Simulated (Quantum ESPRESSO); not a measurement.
Worked example: self-consistent single point of the (110) slab of CaHN (cut from a parent of space group no. 107; 9 atoms in the cell) in Quantum ESPRESSO.

Method: LDA (PZ), GBRV 1.5 ultrasoft (LDA) pseudopotentials (plane waves; Quantum ESPRESSO 7.5).

The change in words: vacuum of 3 angstrom (first run: 14 Å). Reference geometry:
```
CaHN
1.0
    3.76805     0.00000     0.00000
   -3.28360     3.73678     0.00000
    0.00000     0.00000    18.97450
Ca H N
3 3 3
Direct
  0.89656   0.94828   0.36892
  0.89656   0.44828   0.50000
  0.89656   0.94828   0.63108
  0.72012   0.36006   0.36892
  0.72012   0.86006   0.50000
  0.72012   0.36006   0.63108
  0.08330   0.54165   0.36892
  0.08330   0.04165   0.50000
  0.08330   0.54165   0.63108
```

Reference input (self-consistent single point, DFT, LDA (PZ), plane waves, GBRV 1.5 ultrasoft (LDA) pseudopotentials): ecutwfc = 40 Ry; ecutrho = 200 Ry; occupations = smearing; smearing = fd; degauss = 0.0036749 Ry; mixing_mode = local-TF; potentials = {Ca: ca_lda_v1.uspp.F.UPF, H: h_lda_v1.4.uspp.F.UPF, N: n_lda_v1.2.uspp.F.UPF}; K_POINTS = automatic 4 4 1 0 0 0; conv_thr = 1e-11 Ry; mixing_beta = 0.3. This run's input differs from it in these lines:

```diff
@@ -31,13 +31,13 @@
   -0.8714314941     0.9917005971     0.0000000000
-   0.0000000000     0.0000000000     5.0356245823
+   0.0000000000     0.0000000000     2.1163467054
 ATOMIC_POSITIONS crystal
-Ca    0.8965600000    0.9482800000    0.3689160000
+Ca    0.8965600000    0.9482800000    0.1880990000
 Ca    0.8965600000    0.4482800000    0.5000000000
-Ca    0.8965600000    0.9482800000    0.6310840000
-H     0.7201200000    0.3600600000    0.3689160000
+Ca    0.8965600000    0.9482800000    0.8119010000
+H     0.7201200000    0.3600600000    0.1880990000
 H     0.7201200000    0.8600600000    0.5000000000
-H     0.7201200000    0.3600600000    0.6310840000
-N     0.0833000000    0.5416500000    0.3689160000
+H     0.7201200000    0.3600600000    0.8119010000
+N     0.0833000000    0.5416500000    0.1880990000
 N     0.0833000000    0.0416500000    0.5000000000
-N     0.0833000000    0.5416500000    0.6310840000
+N     0.0833000000    0.5416500000    0.8119010000
 K_POINTS automatic
```

The program printed (abridged):

```
     Self-consistent Calculation

     iteration #  1     ecut=    40.00 Ry     beta= 0.30

     total energy              =    -289.17592950 Ry
     estimated scf accuracy    <       2.44723213 Ry

     iteration #  2     ecut=    40.00 Ry     beta= 0.30

     total energy              =    -288.83237143 Ry
     estimated scf accuracy    <       1.02055340 Ry

     iteration #  3     ecut=    40.00 Ry     beta= 0.30

     total energy              =    -289.01283449 Ry
     estimated scf accuracy    <       0.08422860 Ry

   [... 15 blocks of this kind left out ...]

     iteration # 19     ecut=    40.00 Ry     beta= 0.30

     total energy              =    -289.01107629 Ry
     estimated scf accuracy    <          3.1E-11 Ry

     iteration # 20     ecut=    40.00 Ry     beta= 0.30
     End of self-consistent calculation

     the Fermi energy is     7.1782 ev

!    total energy              =    -289.01107629 Ry
     estimated scf accuracy    <          6.9E-12 Ry
     smearing contrib. (-TS)   =      -0.00001002 Ry
     internal energy E=F+TS    =    -289.01106628 Ry

     convergence has been achieved in  20 iterations

     Forces acting on atoms (cartesian axes, Ry/au):

     atom    1 type  1   force =    -0.01998013   -0.01755545    0.06279367
     atom    2 type  1   force =    -0.00830120   -0.00729533    0.00000000
     atom    3 type  1   force =    -0.01998013   -0.01755545   -0.06279367
     atom    4 type  2   force =    -0.01884227   -0.01655758   -0.01078921
     atom    5 type  2   force =    -0.02314120   -0.02033551    0.00000000
   [... lines left out ...]

     Total force =     0.150367     Total SCF correction =     0.000002

          total   stress  (Ry/bohr**3)                   (kbar)     P=      -40.81
  -0.00055705   0.00015339   0.00000000          -81.94       22.56        0.00
   0.00015339  -0.00059682   0.00000000           22.56      -87.80        0.00
   0.00000000   0.00000000   0.00032162            0.00        0.00       47.31

   JOB DONE.
```

The run converged in 20 iterations. Against the reference run the free energy goes up by 114 meV/atom, the largest force goes from 1.275 to 1.811 eV/Å and the gap on the mesh goes from 2.043 to 0.698 eV.

The starting cell comes from a database of computed structures (which also holds hypothetical and non-ambient phases and stackings), without a prior relaxation at this level. The slab is cut from that crystal, and its faces are unrelaxed. Its lattice was rescaled by up to half a per cent. Spin polarisation is off, though cut faces can carry moments; a gap of a slab can lie between surface states. Forces in this geometry exceed 1 eV/Å.

Cost on one core of a shared machine: roughly 40 s.
